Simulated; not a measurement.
Input:

```xyz
2
Lattice="2.7483 0.0000 0.0000 0.0000 2.7483 0.0000 0.0000 0.0000 2.7483" Properties=species:S:1:pos:R:3 pbc="T T T"
P      0.0000     0.0000     0.0000
Fe     1.3741     1.3741     1.3741
```

Spin-polarised, with starting moments of sign P0 Fe+.

Calculations: PBEsol (plane waves to 420 eV, PAW, no SOC). Settings: 17×17×17 k-points, 0.05 eV Fermi–Dirac smearing.

Task: Predict the band gap and largest site moment.

Result: 
```json
{
  "band_gap": "zero",
  "largest_site_moment": "0.78 μB"
}
```

The magnetic state is the one reached from the starting moments; the real material's order can differ, and small cells can't hold many antiferromagnetic ones. No phonon test of stability was made. The cell was made from AlFe by this change: Al → P; the result is a hypothetical phase, not in the database extracts checked.

The program is a code for electronic structure.
